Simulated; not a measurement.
Subject: the strain energy of MgO, cell A over cell B. The value is E(A) − E(B), in meV per atom.

A: MgO (rock salt, Fm-3m), 2 atoms in the cell, strained: lattice held at the given values; this is a structure built by hand that this text hasn't matched to a measured one, k-point mesh 11×11×11 on the run's own vectors.
```
MgO
1.0
    3.40154     0.00000     0.00000
    1.70077     2.94582     0.00000
    1.70077     0.98194     2.77734
Mg O
1 1
Direct
  0.00000   0.00000   0.00000
  0.50000   0.50000   0.50000
```

B: MgO (rock salt, Fm-3m), 2 atoms in the cell, k-point mesh 14×14×14 on the run's own vectors.
```
CELL_PARAMETERS angstrom
      0.00000     2.12720     2.12720
      2.12720     0.00000     2.12720
      2.12720     2.12720     0.00000
ATOMIC_POSITIONS crystal
  Mg 0.00000 0.00000 0.00000
  O  0.50000 0.50000 0.50000
```

All numbers come from an electronic-structure code, plane waves with PAW, its PAW set soft_1, cutoff 420 eV, 500 eV for r2SCAN. The structures are at rest with PBE, within the held lattices; other levels are single points on them. HSE06 runs on coarser k-point meshes, mended by the PBE difference between the two meshes. Neutral cells; Fermi-Dirac smearing of at most 0.05 eV in the solids, energies taken to zero width. The lattices are those relaxed with PBE or held as stated, so at other levels the solids can be strained, which adds to the spread. A dispersion term (D3(BJ), or D4 for r2SCAN) was computed beside these levels and is taken off wherever the name lacks it. Space groups of crystals are read within 0.01 Å. Static lattices, no vibrational contributions. No phonons were computed, so the higher form may be unstable once its symmetry is let go.

Question: What is the computed value (r2SCAN)?

Answer: 590 meV/atom for A less B, so MgO (rock salt, Fm-3m) (B) lies lower.

Question: How does the value move with the functional?

Answer: 
| Level | value (meV/atom) | less r2SCAN |
|---|---|---|
| PBE | 473 | -117 |
| HSE06 | 599 | 9 |

The levels shown span 126 meV/atom, from PBE (473) to HSE06 (599).
